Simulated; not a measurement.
**GaCuSe2 under a change: strain tensor (xx, yy, zz, yz, xz, xy) = (+0.16, +0.52, +0.41, +0.13, +0.38, +0.72) %**

The parent structure is GaCuSe2 in the chalcopyrite structure (space group I-42d, No. 122; a = 5.672 Å, c = 11.263 Å). Axes: x, y, z lie along a, b, c of the conventional cell.

Perturbation: the symmetric strain tensor [0.0016 0.0072 0.0037; 0.0072 0.0052 0.0013; 0.0037 0.0013 0.0041], atoms relaxed at fixed cell.

Computed with PBE, no spin-orbit coupling, earlier PAW set. k-mesh 8×8×8 (Γ-centred); smearing 0.05 eV (Fermi–Dirac).

| quantity | base | changed | shift |
|---|---|---|---|
| volume per atom | 22.65 Å³ | 22.89 Å³ | +0.246 Å³ |
| energy relative to the base (free energy F) | 0 meV/atom | +1.3 meV/atom | +1.3 meV/atom |
| pressure (mean of the normal stresses, compression positive) | 0.0 GPa | -0.6 GPa | -0.6 GPa |
| band gap (uncertain: the Fermi level lies in a band; the changed cell) | zero | 0.06 eV | – |
| stress (xx, yy, zz, yz, xz, xy; compression positive) (rough) | – | (-0.6, -0.7, -0.7, -0.1, -0.3, -0.6) GPa | – |

Without a gap, meshes like the base's 8×8×8 leave anisotropic stresses uncertain by several tenths of a GPa, and small strain energies with them. Whether these cells are dynamically stable was not tested. The final runs are not spin-polarised. A zero or small gap of GaCuSe2 can be the functional's error rather than a property of the material.
